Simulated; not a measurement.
## Hypothetical diamond Mg: thickness series

Start from Mg in the diamond structure (space group Fd-3m, No. 227; a = 6.783 Å; a hypothetical phase, not in the database extracts checked). Axes: x, y, z lie along the cube axes.

Free-standing slabs (2 atom(s) a layer) normal to [110] with 15 Å of vacuum; in-plane cell held at bulk.

Calculations: PBEsol (PAW, scalar-relativistic without spin-orbit coupling).

| case | shortest interatomic distance | band gap | thickness between the outermost nuclei |
|---|---|---|---|
| base | 5.550 bohr | zero | – |
| 1 layer | 6.446 bohr | 0.16 eV | – |
| 2 layers | 5.663 bohr | zero | 2.57 Å |
| 3 layers | 5.501 bohr | zero | 4.77 Å |
| 4 layers | 4.778 bohr | zero | 5.18 Å |
| 5 layers | 5.591 bohr | zero | 10.02 Å |
| 6 layers | 5.219 bohr | zero | 7.71 Å |
| 7 layers | 5.650 bohr | zero | 9.00 Å |

The atoms of the slabs were relaxed with the in-plane cell fixed. The 4-, 6- and 7-layer slabs collapsed into denser structures that are no longer diamond-like, which is why 6 and 7 layers end thinner than 5. Differences between rows therefore mix thickness with a change of structure. Slab gaps are read on a 10 × 7 × 1 k-mesh.

Stability against further distortions was not tested.
